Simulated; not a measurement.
Functionals compared on F on monolayer 1H MoS2, one in a 3x3 cell, started at the site 'top S', in the program (plane waves, PAW). The structure was relaxed with PBE; the other rows are single points on it, each with its references at the same level. Cutoff 420 eV (500 eV for r2SCAN). The points keep PBE's geometry, so the relaxation of a polaron and the settling of charge on one site are left out. All four functionals used the same mesh, 2x2x1.

Model: 28-atom slab, 2x2x1 mesh, Fermi-Dirac 0.01 eV, dipole correction, 1 atoms held, the rest relaxed; held to the part of the start's symmetry that mesh and held atoms allow; spin-polarised, ending with about 1.0 μB a cell; orders that need a larger cell were not tried, no spin-orbit, no U, no dispersion correction. These notes are the PBE run's. r2SCAN: The program's check for a lower electronic state was not made. HSE06: The program's check for a lower electronic state was not made. Adsorption energies are against ½ F2(g). A negative adsorption energy means that the adsorbate is more stable on the surface than in its reference.

| functional | adsorption energy (eV) | magnetic moment of the cell (μB) |
|---|---|---|
| PBE | -0.46 | 1.00 |
| RPBE | -0.35 | 1.00 |
| r2SCAN | -0.43 | 1.00 |
| HSE06 | -0.24 | 1.00 |

The program is a first-principles code.
